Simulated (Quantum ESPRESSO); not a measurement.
# Quantum ESPRESSO run on SrGe2Ru2 (I4/mmm, 5 atoms in the cell): self-consistent single point

Computed with LDA (PZ), GBRV 1.5 ultrasoft (LDA) pseudopotentials (plane waves; Quantum ESPRESSO).

This input was run:

```fortran
&control
    calculation = 'scf'
    outdir = './out'
    pseudo_dir = './'
    tprnfor = .true.
    tstress = .true.
/
&system
    ibrav = 7
    celldm(1) = 8.13494215
    celldm(3) = 2.3912571611
    nat = 5
    ntyp = 3
    ecutwfc = 50
    ecutrho = 400
    occupations = 'smearing'
    smearing = 'gaussian'
    degauss = 0.0036749
/
&electrons
    conv_thr = 1.0e-11
    mixing_beta = 0.3
/
ATOMIC_SPECIES
Sr    87.6200  sr_lda_v1.uspp.F.UPF
Ge    72.6300  ge_lda_v1.4.uspp.F.UPF
Ru   101.0700  ru_lda_v1.2.uspp.F.UPF
ATOMIC_POSITIONS crystal
Sr    0.00000000    0.00000000    0.00000000
Ge    0.00000000    0.64218000    0.64218000
Ge    0.00000000    0.35782000    0.35782000
Ru   -0.50000000    0.25000000    0.75000000
Ru   -0.50000000    0.75000000    0.25000000
K_POINTS automatic
6 6 6  0 0 0
```

The program printed (abridged):

```
     G-vector sticks info
     --------------------
     sticks:   dense  smooth     PW     G-vecs:    dense   smooth      PW
     Sum        2719    1373    445                86917    30839    5657

     bravais-lattice index     =            7
     lattice parameter (alat)  =       8.1349  a.u.
     unit-cell volume          =     643.6647 (a.u.)^3
     number of atoms/cell      =            5
     number of atomic types    =            3
     number of electrons       =        70.00
     number of Kohn-Sham states=           42
     kinetic-energy cutoff     =      50.0000  Ry
     charge density cutoff     =     400.0000  Ry
     scf convergence threshold =      1.0E-11
     mixing beta               =       0.3000
     number of iterations used =            8  plain     mixing
     Exchange-correlation= SLA  PZ   NOGX NOGC
                           (   1   1   0   0   0   0   0)

     crystal axes: (cart. coord. in units of alat)
               a(1) = (   0.500000  -0.500000   1.195629 )
               a(2) = (   0.500000   0.500000   1.195629 )
               a(3) = (  -0.500000  -0.500000   1.195629 )

     reciprocal axes: (cart. coord. in units 2 pi/alat)
               b(1) = (  1.000000 -1.000000  0.000000 )
               b(2) = (  0.000000  1.000000  0.418190 )
               b(3) = ( -1.000000  0.000000  0.418190 )

     ./sr_lda_v1.uspp.F.UPF
     Pseudo is Ultrasoft + core correction, Zval = 10.0
     Using radial grid of  883 points,  6 beta functions with:
     Q(r) pseudized with  6 coefficients,  rinner =    1.400   1.400   1.400
                                                       1.400   1.400

     ./ge_lda_v1.4.uspp.F.UPF
     Pseudo is Ultrasoft + core correction, Zval = 14.0
     Using radial grid of  873 points,  6 beta functions with:
     Q(r) pseudized with  8 coefficients,  rinner =    1.400   1.400   1.400
                                                       1.400   1.400

     ./ru_lda_v1.2.uspp.F.UPF
     Pseudo is Ultrasoft + core correction, Zval = 16.0
     Using radial grid of  967 points,  6 beta functions with:
     Q(r) pseudized with  8 coefficients,  rinner =    1.300   1.300   1.300
                                                       1.300   1.300

     atomic species   valence    mass     pseudopotential
     Sr               10.00    87.62000     Sr( 1.00)
     Ge               14.00    72.63000     Ge( 1.00)
     Ru               16.00   101.07000     Ru( 1.00)

     16 Sym. Ops., with inversion, found

   Cartesian axes

     site n.     atom                  positions (alat units)
         1        Sr     tau(   1) = (   0.0000000   0.0000000   0.0000000  )
         2        Ge     tau(   2) = (   0.0000000   0.0000000   1.5356175  )
         3        Ge     tau(   3) = (   0.0000000   0.0000000   0.8556396  )
         4        Ru     tau(   4) = (  -0.5000000   0.0000000   0.5978143  )
         5        Ru     tau(   5) = (   0.0000000   0.5000000   0.5978143  )

     number of k points=    30  Gaussian smearing, width (Ry)=  0.0037
                       cart. coord. in units 2pi/alat
        k(    1) = (   0.0000000   0.0000000   0.0000000), wk =   0.0092593
        k(    2) = (  -0.1666667   0.0000000   0.0696983), wk =   0.0740741
        k(    3) = (  -0.3333333   0.0000000   0.1393967), wk =   0.0740741
   [... 27 lines left out ...]

     Dense  grid:    86917 G-vectors     FFT dimensions: (  72,  72,  72)

     Smooth grid:    30839 G-vectors     FFT dimensions: (  54,  54,  54)

     Initial potential from superposition of free atoms

     starting charge      67.9715, renormalised to      70.0000

     negative rho (up, down):  2.022E-01 0.000E+00

     Self-consistent Calculation

     iteration #  1     ecut=    50.00 Ry     beta= 0.30
     Davidson diagonalization with overlap
     ethr =  1.00E-02,  avg # of iterations =  2.0

     negative rho (up, down):  2.003E-01 0.000E+00

     total energy              =    -885.44342992 Ry
     estimated scf accuracy    <       1.34493260 Ry

     iteration #  2     ecut=    50.00 Ry     beta= 0.30
     Davidson diagonalization with overlap
     ethr =  1.92E-03,  avg # of iterations =  2.0

     negative rho (up, down):  1.998E-01 0.000E+00

     total energy              =    -885.39523474 Ry
     estimated scf accuracy    <       0.26773375 Ry

     iteration #  3     ecut=    50.00 Ry     beta= 0.30
     Davidson diagonalization with overlap
     ethr =  3.82E-04,  avg # of iterations =  2.2

     negative rho (up, down):  2.001E-01 0.000E+00

     total energy              =    -885.43777144 Ry
     estimated scf accuracy    <       0.05110915 Ry

   [... 9 blocks of this kind left out ...]

     iteration # 13     ecut=    50.00 Ry     beta= 0.30
     Davidson diagonalization with overlap
     ethr =  5.10E-13,  avg # of iterations =  2.3

     negative rho (up, down):  2.014E-01 0.000E+00

     total energy              =    -885.44236366 Ry
     estimated scf accuracy    <          4.6E-11 Ry

     iteration # 14     ecut=    50.00 Ry     beta= 0.30
     Davidson diagonalization with overlap
     ethr =  1.00E-13,  avg # of iterations =  2.2

     negative rho (up, down):  2.014E-01 0.000E+00

     End of self-consistent calculation

          k = 0.0000 0.0000 0.0000 (  3821 PWs)   bands (ev):

   -58.4010 -58.3758 -28.6421 -28.6421 -28.4867 -28.4867 -28.3940 -28.3586
   -21.2453 -10.6153 -10.5970 -10.5970 -10.5776 -10.5776 -10.5769 -10.5728
   -10.5592 -10.5529 -10.5387  -3.3586  -3.3586  -3.3172   2.9849   5.2339
     8.5723   9.9620   9.9620  10.1823  11.1731  11.7305  11.7305  12.7369
    13.3230  13.3768  13.4771  13.4771  14.5374  14.6912  17.2013  17.2013
    17.5246  18.3451

          k =-0.1667 0.0000 0.0697 (  3836 PWs)   bands (ev):

   -58.3993 -58.3775 -28.6327 -28.6318 -28.4982 -28.4972 -28.3914 -28.3608
   -21.2438 -10.6156 -10.6001 -10.5972 -10.5818 -10.5777 -10.5748 -10.5721
   -10.5593 -10.5518 -10.5394  -3.4000  -3.3535  -3.3169   3.2325   5.2285
     8.8141   9.7928   9.8568  10.4864  10.8186  11.4976  11.8837  12.5904
    13.0264  13.0712  13.1379  13.5127  14.7034  15.0042  16.5927  16.9176
    18.4472  19.1933

   [... 28 blocks of this kind left out ...]

     the Fermi energy is    13.3733 ev

!    total energy              =    -885.44236366 Ry
     estimated scf accuracy    <          8.1E-12 Ry
     smearing contrib. (-TS)   =      -0.00023694 Ry
     internal energy E=F+TS    =    -885.44212672 Ry

     The total energy is F=E-TS. E is the sum of the following terms:
     one-electron contribution =    -453.29334521 Ry
     hartree contribution      =     275.68704050 Ry
     xc contribution           =    -184.63576371 Ry
     ewald contribution        =    -523.20005830 Ry

     convergence has been achieved in  14 iterations

     negative rho (up, down):  2.014E-01 0.000E+00

     Forces acting on atoms (cartesian axes, Ry/au):

     atom    1 type  1   force =     0.00000000    0.00000000    0.00000000
     atom    2 type  2   force =     0.00000000    0.00000000    0.00423399
     atom    3 type  2   force =    -0.00000000    0.00000000   -0.00423399
     atom    4 type  3   force =    -0.00000000    0.00000000    0.00000000
     atom    5 type  3   force =     0.00000000   -0.00000000   -0.00000000

     Total force =     0.005988     Total SCF correction =     0.000004

     negative rho (up, down):  2.014E-01 0.000E+00
          total   stress  (Ry/bohr**3)                   (kbar)     P=      -42.28
  -0.00029247  -0.00000000  -0.00000000          -43.02       -0.00       -0.00
  -0.00000000  -0.00029247   0.00000000           -0.00      -43.02        0.00
   0.00000000   0.00000000  -0.00027734            0.00        0.00      -40.80

   JOB DONE.
```

The run converged in 14 iterations.

The starting cell comes from a database of computed structures (which also holds hypothetical and non-ambient phases and stackings), without a prior relaxation at this level. Its lattice was rescaled by a random factor within 2.5 % of one. Spin polarisation is off. With a pressure of about -4 GPa the cell is away from its equilibrium volume at this level.

Cost on one core of a shared machine: roughly 2 min.
